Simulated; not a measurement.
Spinel CdAl₂O₄

These are rVV10 (PAW) values and carry that method's errors.

Run with plane-wave cutoff 520 eV, 8×8×8 k mesh, Fermi–Dirac smearing 0.01 eV, scalar-relativistic PAW data made under PBE.

Cell: relaxed at this level.

For spinel CdAl₂O₄, the volume per atom is 10.90 Å³/atom and the bulk modulus is 174 GPa. The band gap comes out as 2.56 eV. The lattice parameter a is 8.482 Å and the pressure derivative B′ of the bulk modulus is 4.3.

Spin–orbit coupling is not included.

Static lattice: no zero-point or thermal effects.

The program is a code for electronic structure.
